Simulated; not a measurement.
Here is the system:

```
CELL_PARAMETERS angstrom
     10.91099     0.00000     0.00000
      0.00000     3.95385     0.00000
      0.00000     0.00000     4.11123
ATOMIC_POSITIONS crystal
  Sn 0.11724 0.25000 0.09239
  Sn 0.38276 0.75000 0.59239
  Sn 0.88276 0.75000 0.90761
  Sn 0.61724 0.25000 0.40761
  S  0.85513 0.25000 0.47660
  S  0.64487 0.75000 0.97660
  S  0.14487 0.75000 0.52340
  S  0.35513 0.25000 0.02340
```

No spin polarisation.

A single point on SnSe with a change (Se → S), its geometry relaxed with PBEsol-D3(BJ).

Level of theory: r2SCAN (PAW; 500 eV plane waves; spin-orbit coupling left out). k-mesh 3×8×8 (Γ-centred); smearing 0.05 eV (Fermi–Dirac).

Question: Estimate the band gap.

Answer: 0.38 eV.

Question: Estimate the smallest direct gap.

Answer: 0.98 eV.

Single points use the geometry relaxed with PBEsol-D3(BJ). Stability against distortions was not tested. The cell was made from SnSe by this change: Se → S.
